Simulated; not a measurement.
**A computed series for InP: response to strain**

Start from InP in the zinc blende structure (space group F-43m, No. 216; a = 5.9598 Å). Axes: x, y, z lie along the cube axes.

Strains are applied to the cell and any free atomic positions relax; under biaxial strain the out-of-plane vector relaxes too.

Calculations: PBE (PAW, spin-orbit coupling left out), earlier PAW set.

Notes on the quantities. energy relative to the base: free energy F; pressure: mean of the normal stresses, compression positive.

```csv
change,energy relative to the base,band gap,shortest interatomic distance,pressure
base,0 meV/atom,0.44 eV,2.581 Å,0.00 GPa
"biaxial strain −2.22 %, plane normal [001], relaxed out of plane",+7.2 meV/atom,[?],2.563 Å,1.34 GPa
"biaxial strain −1.22 %, plane normal [001], relaxed out of plane",+2.1 meV/atom,0.46 eV,2.571 Å,[?]
"biaxial strain −1.70 %, plane normal [111], relaxed out of plane",+6.3 meV/atom,0.50 eV,2.555 Å,1.55 GPa
isotropic strain −4.11 %,+87 meV/atom,1.12 eV,2.475 Å,10.04 GPa
isotropic strain −2.32 %,+26 meV/atom,0.82 eV,2.521 Å,4.94 GPa
uniaxial strain ε_xx = +1.56 %,+1.7 meV/atom,0.33 eV,2.594 Å,-0.89 GPa
uniaxial strain ε_yy = +4.13 %,[?],0.15 eV,[?],-2.21 GPa
tensor shear ε_xz = +1.42 %,+2.8 meV/atom,0.35 eV,2.572 Å,0.01 GPa
tensor shear ε_xy = −1.59 %,+3.5 meV/atom,0.33 eV,2.571 Å,0.01 GPa
```

Q: Some entries are withheld; estimate them.

A: 
- biaxial strain −2.22 %, plane normal [001], relaxed out of plane, band gap: 0.48 eV
- biaxial strain −1.22 %, plane normal [001], relaxed out of plane, pressure: 0.71 GPa
- uniaxial strain ε_yy = +4.13 %, energy relative to the base: +12 meV/atom
- uniaxial strain ε_yy = +4.13 %, shortest interatomic distance: 2.617 Å

Whether these cells are dynamically stable was not tested. The zero or small gap of InP under uniaxial strain ε_yy = +4.13 % can change with the level of theory.
